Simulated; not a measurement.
Unnamed-code run on ZnSe (Imm2, 2 atoms in the cell): self-consistent single point.

Computed with LDA (PW92), default PAW files made with PBE (plane waves; the unnamed code).

The change in words: 1 x 1 x 1 supercell, one Zn atom moved by 0.02 angstrom along z. Reference geometry:
```
ZnSe
1.0
    0.00000     2.82083     2.82083
    2.82083     0.00000     2.82083
    2.82083     2.82083     0.00000
Zn Se
1 1
Direct
  0.00000   0.00000   0.00000
  0.25000   0.25000   0.25000
```

Reference input (self-consistent single point, DFT, LDA (PW92), plane waves, default PAW files made with PBE): basis.ecutwfc = 420 eV; kpoints.mp_grid.grid = 8 8 8; hamiltonian.xc = lda; hamiltonian.pseudopotentials = {kind: paw} (the program's default PAW files); scf.occupations.method = fermi_dirac; scf.occupations.width = 0.01 eV. This run's input differs from it in these lines:

```diff
@@ -7,3 +7,3 @@
   atoms:
-    - { symbol: Zn, position: [0.00000000, 0.00000000, 0.00000000] }
+    - { symbol: Zn, position: [0.00354500, 0.00354500, -0.00354500] }
     - { symbol: Se, position: [0.25000000, 0.25000000, 0.25000000] }
```

Log, with long lists cut:

```
SCF iter   1: F=—  HF=-8630.836980 eV  |F-HF|=—  |Δ(HF+E_count)|=         —  Δρ=5.36e-3  dr2=7.69e-3  ethr=1.77e-3  ⟨swp⟩=6.0  Hψ=8897  notcnv=0
all-band conjugate gradients solve this SCF's bands
preconditioner: auto → none
SCF iter   2: F=—  HF=-8630.834633 eV  |F-HF|=—  |Δ(HF+E_count)|=   2.35e-3  Δρ=2.03e-3  dr2=8.85e-4  ethr=2.75e-5  ⟨swp⟩=2.0  Hψ=3611  notcnv=0
SCF iter   3: F=—  HF=-8630.834536 eV  |F-HF|=—  |Δ(HF+E_count)|=   9.75e-5  Δρ=1.39e-3  dr2=3.81e-4  ethr=3.16e-6  ⟨swp⟩=2.0  Hψ=2850  notcnv=0
SCF iter   4: F=—  HF=-8630.834440 eV  |F-HF|=—  |Δ(HF+E_count)|=   9.51e-5  Δρ=2.71e-4  dr2=2.97e-5  ethr=1.36e-6  ⟨swp⟩=2.0  Hψ=2850  notcnv=0
SCF iter   5: F=—  HF=-8630.834427 eV  |F-HF|=—  |Δ(HF+E_count)|=   1.32e-5  Δρ=1.98e-5  dr2=1.91e-7  ethr=1.06e-7  ⟨swp⟩=2.0  Hψ=2469  notcnv=0
SCF iter   6: F=-8630.834427 eV  HF=-8630.834427 eV  |F-HF|=3.20e-8  |Δ(HF+E_count)|=   6.55e-8  Δρ=5.65e-6  dr2=9.55e-9  ethr=3.57e-10  ⟨swp⟩=5.9  Hψ=8055  notcnv=0
SCF 1 converged in 6 iterations: F = -8630.834427 eV  dr2 = 9.55e-9
Free energy (F): -8630.834427 eV
Internal energy: -8630.834427 eV  (E = F + TS)
E sigma→0 (E₀):  -8630.834427 eV
Fermi energy:    7.199270 eV
--- Forces (eV/Å), atoms counted from 1 ---
  atom   1  Zn     0.00000000    -0.00000000    -0.10885518
  atom   2  Se    -0.00000000    -0.00000000     0.10885329
--- Stress (GPa, compression-positive) ---
       -2.586960       0.346369      -0.000000
        0.346369      -2.586960       0.000000
       -0.000000       0.000000      -2.596723
  P = ⅓ Tr σ = -2.5902 GPa (-25.902 kbar)
  The stress holds the Pulay correction. Without it, at fixed plane waves, as pw.x and ABINIT print it: P = -2.6336 GPa
```

The run converged in 6 iterations. Against the reference run the free energy is nearly the same (within 1 meV/atom), the pressure moves little (-2.60 to -2.59 GPa), the largest force goes from 0.000 to 0.109 eV/Å and the gap on the mesh goes from 1.087 to 1.064 eV.

The starting cell has typed, rounded lattice constants, without a prior relaxation at this level. Its lattice was rescaled by up to half a per cent. For this run, on top of that: 1 x 1 x 1 supercell, one Zn atom moved by 0.02 angstrom along z. The unnamed code's pressure includes its estimate of the finite-basis (Pulay) stress.

Keys are those of the unnamed code.
